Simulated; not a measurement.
Start of a relaxation of (V,W)N alloy cell VW7N8 (rock salt start), prepared with a machine-learned potential:

```yaml
crystal:
  lattice:
    - [0.00000, 4.33058, 4.33058]
    - [4.33058, 0.00000, 4.33058]
    - [4.33058, 4.33058, 0.00000]
  atoms:
    - { symbol: W, position: [0.00000, 0.00000, 0.00000] }
    - { symbol: W, position: [0.00000, 0.00000, 0.50000] }
    - { symbol: W, position: [0.00000, 0.50000, 0.00000] }
    - { symbol: W, position: [0.00000, 0.50000, 0.50000] }
    - { symbol: W, position: [0.50000, 0.00000, 0.00000] }
    - { symbol: W, position: [0.50000, 0.00000, 0.50000] }
    - { symbol: W, position: [0.50000, 0.50000, 0.00000] }
    - { symbol: V, position: [0.50000, 0.50000, 0.50000] }
    - { symbol: N, position: [0.25000, 0.25000, 0.25000] }
    - { symbol: N, position: [0.26110, 0.26110, 0.73890] }
    - { symbol: N, position: [0.26110, 0.73890, 0.26110] }
    - { symbol: N, position: [0.26110, 0.73890, 0.73890] }
    - { symbol: N, position: [0.73890, 0.26110, 0.26110] }
    - { symbol: N, position: [0.73890, 0.26110, 0.73890] }
    - { symbol: N, position: [0.73890, 0.73890, 0.26110] }
    - { symbol: N, position: [0.75000, 0.75000, 0.75000] }
```

Method: PBE (plane waves to 420 eV, PAW). No spin–orbit coupling; the runs are not spin-polarised. Its k-point mesh 5×5×5, Fermi–Dirac width 0.05 eV.

Held fixed: nothing of the cell; free forces relaxed under 0.03 eV/Å.

Problem. What does it relax into, and how much energy is released?

Solution. The energy falls by 0.057 eV, and the end has space group Fm-3m, which the start had and the run cannot lower.

```yaml
crystal:
  lattice:
    - [0.00000, 4.32635, 4.32635]
    - [4.32635, 0.00000, 4.32635]
    - [4.32635, 4.32635, 0.00000]
  atoms:
    - { symbol: W, position: [0.00000, 0.00000, 0.00000] }
    - { symbol: W, position: [0.00000, 0.00000, 0.50000] }
    - { symbol: W, position: [0.00000, 0.50000, 0.00000] }
    - { symbol: W, position: [0.00000, 0.50000, 0.50000] }
    - { symbol: W, position: [0.50000, 0.00000, 0.00000] }
    - { symbol: W, position: [0.50000, 0.00000, 0.50000] }
    - { symbol: W, position: [0.50000, 0.50000, 0.00000] }
    - { symbol: V, position: [0.50000, 0.50000, 0.50000] }
    - { symbol: N, position: [0.25000, 0.25000, 0.25000] }
    - { symbol: N, position: [0.25631, 0.25631, 0.74369] }
    - { symbol: N, position: [0.25631, 0.74369, 0.25631] }
    - { symbol: N, position: [0.25631, 0.74369, 0.74369] }
    - { symbol: N, position: [0.74369, 0.25631, 0.25631] }
    - { symbol: N, position: [0.74369, 0.25631, 0.74369] }
    - { symbol: N, position: [0.74369, 0.74369, 0.25631] }
    - { symbol: N, position: [0.75000, 0.75000, 0.75000] }
```
